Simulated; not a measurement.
# ZnGeP2: strain along the normal

ZnGeP2 (chalcopyrite, I-42d, 19.179 Å³/atom and stress up to 0.01 GPa in the relaxed cell, c along z) under an equal strain ε in the (001) plane with the normal axis free, as in a coherent film. LDA in a plane-wave DFT program (PAW, default set), 420 eV, 9×9×9 Γ-centred mesh, Fermi-Dirac smearing 0.05 eV; ions are relaxed, or left where forces stay under 0.02 eV/Å, within the symmetry of each cell.

Here s stands for strain and y for normal strain.

```csv
strain (%),normal strain (%)
-3.00,?
-1.50,1.37
-0.75,0.69
0.00,0.00
0.75,-0.71
1.50,-1.41
```

The 5 complete rows are fitted with a straight line, y against s. Means: s 0, y -0.012. About the means, the sum of products is -5.2200 and the sum of squares of s is 5.6250; the slope is their ratio. Least squares gives y = -0.012 - 0.9280·s. Residuals (row less fit): -0.010, 0.006, 0.012, -0.002, -0.006; standard error 0.010 (degrees of freedom: 3). The slope, -0.928 ± 0.004, is the elastic response of the normal axis, −2C13/C33.

Question: What does the fit predict for y at s = -3.00, and how far is the calculated value from it?

Answer: y = -0.012 - 0.9280 × (-3.00) = 2.772%. The calculation gives 2.73%, 0.042% below the prediction (1.0 % of the range of y in the table). The row lies outside the fitted rows, so this is an extrapolation. From the scatter of the fitted rows alone, a prediction at this place has a standard error of 0.017%, so the miss is 2.5 times that.

A polynomial of degree 2 through the 8 other runs of the series gives 2.71 there, closer to the calculated 2.73 than the straight line comes, so much of the miss is smooth curvature that the line leaves out. Rows are the converged runs of the series near zero and its far end; series whose fitted rows scatter by over a few per cent of the range, as at a crossing or softening among them, aren't shown in this form, nor equations of state whose B0' disagrees with the runs' pressures. Most that stay on the fit to the last digits aren't either.
